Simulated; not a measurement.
The parent structure is InP in the zinc blende structure (space group F-43m, No. 216; a = 5.878 Å). Axes: x, y, z lie along the cube axes.

Calculations: PBEsol, PAW, 420 eV (no spin-orbit coupling).

It is then changed as follows: the cell is compressed by 2.00 % along z with no lateral relaxation, atoms relaxed at fixed cell.

### Question
Predict the stress tensor and what it implies for the stiffness.

### Answer
Stress of the strained cell less that of the base (GPa, compression positive):
```
   1.14    0.00    0.00
   0.00    1.14    0.00
   0.00    0.00    1.93
```

Then −Δσ_ii/ε with ε = -0.0200 gives secant stiffness values (nonlinear terms included at this strain): C33 ≈ 97 GPa, C13 ≈ 57 GPa and C23 ≈ 57 GPa.

No phonon test of stability was made.
